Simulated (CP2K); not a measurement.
**One base run on Mo₂WSe₂S₄ (P3m1, 9 atoms in the cell) and variants with one or two settings moved**

Mo₂W(SeS₂)₂ is modelled in the trigonal space group P3m1 (No. 156), Pearson symbol hP9. Cell: a = b = 3.233 Å, c = 30.203 Å, α = β = 90.00°, γ = 120.00°. Mo1 on 1a has 6 Se at 2.529 Å (trigonal prismatic). Mo2 on 1b is coordinated by 6 S at 2.427 Å (trigonal prismatic). W on 1a sees 6 S at 2.431 Å (trigonal prismatic). Se1 on 1b sees 3 Mo at 2.531 Å (trigonal pyramidal). Se2 on 1b is coordinated by 3 Mo at 2.529 Å (trigonal pyramidal). S1 on 1a is surrounded by 3 Mo at 2.427 Å (trigonal pyramidal). S2 on 1b has 3 W at 2.431 Å (trigonal pyramidal). S3 on 1b is coordinated by 3 W at 2.431 Å (trigonal pyramidal). 1 further independent sites are not listed. (Neighbours: up to the widest gap in distance over summed covalent radii, below 1.35, at either atom; cation-cation and far metal-metal contacts left out.)

Base run A: CP2K with PBEsol, GPW, DZVP-MOLOPT-SR-GTH basis, GTH-PBE potentials (GTH_POTENTIALS), self-consistent single point.

Its settings: CUTOFF = 500 Ry; REL_CUTOFF = 40 Ry; KPOINTS/SCHEME = MONKHORST-PACK 8 8 1; GAMMA_CENTERED = T; XC_FUNCTIONAL = PBE:PBESOL; Mo/BASIS_SET = DZVP-MOLOPT-SR-GTH-q14; Mo/POTENTIAL = GTH-PBE-q14; W/BASIS_SET = DZVP-MOLOPT-SR-GTH-q14; W/POTENTIAL = GTH-PBE-q14; Se/BASIS_SET = DZVP-MOLOPT-SR-GTH-q6; Se/POTENTIAL = GTH-PBE-q6; S/BASIS_SET = DZVP-MOLOPT-SR-GTH-q6; S/POTENTIAL = GTH-PBE-q6; METHOD = GPW; EPS_DEFAULT = 1e-10; NGRIDS = 5; SCF_GUESS = ATOMIC; EPS_SCF = 1e-06; MAX_SCF = 100; ADDED_MOS = 13.

The starting cell comes from a database of computed structures (which also holds hypothetical and non-ambient phases and stackings), without a prior relaxation at this level. The cell holds a stack of three layers (MoSe₂, MoS₂ and WS₂) and a wide vacuum, so the pressure is averaged over the vacuum too and isn't that of a bulk crystal. Spin-orbit coupling is off. Values carry the incompleteness of an atom-centred basis. The potentials were made for another functional than the one used.

ΔF is the free energy per atom less that of run A. The gap on the mesh is only an upper bound to the gap at this level: none of these meshes holds the K point, where band edges of such layers can lie, and its shifts between runs come from which k-points are sampled.

Run A gave: pressure (GPa) -2.50; largest force (eV/Å) 0.339; gap on the mesh (eV) 1.020; k-points 34.

Runs:
- B: KPOINTS/SCHEME, GAMMA_CENTERED = MONKHORST-PACK 5 5 1, default
- C: KPOINTS/SCHEME, GAMMA_CENTERED = MONKHORST-PACK 7 7 1, default

Task: What does run B change against A?

Result: The free energy hardly moves (within 1 meV/atom), the pressure moves little (-2.50 to -2.48 GPa), the largest force hardly changes (0.339 to 0.343 eV/Å) and the gap on the mesh goes from 1.020 to 1.286 eV.

Task: What does run C change against A?

Result: The free energy hardly moves (within 1 meV/atom), the pressure moves little (-2.50 to -2.51 GPa), the largest force moves little (0.339 to 0.341 eV/Å) and the gap on the mesh goes from 1.020 to 1.186 eV.

| run | ΔF (meV/atom) | pressure (GPa) | largest force (eV/Å) | gap on the mesh (eV) | k-points |
|---|---|---|---|---|---|
| A | 0.00 | -2.50 | 0.339 | 1.020 | 34 |
| B | 0.33 | -2.48 | 0.343 | 1.286 | 13 |
| C | -0.22 | -2.51 | 0.341 | 1.186 | 25 |
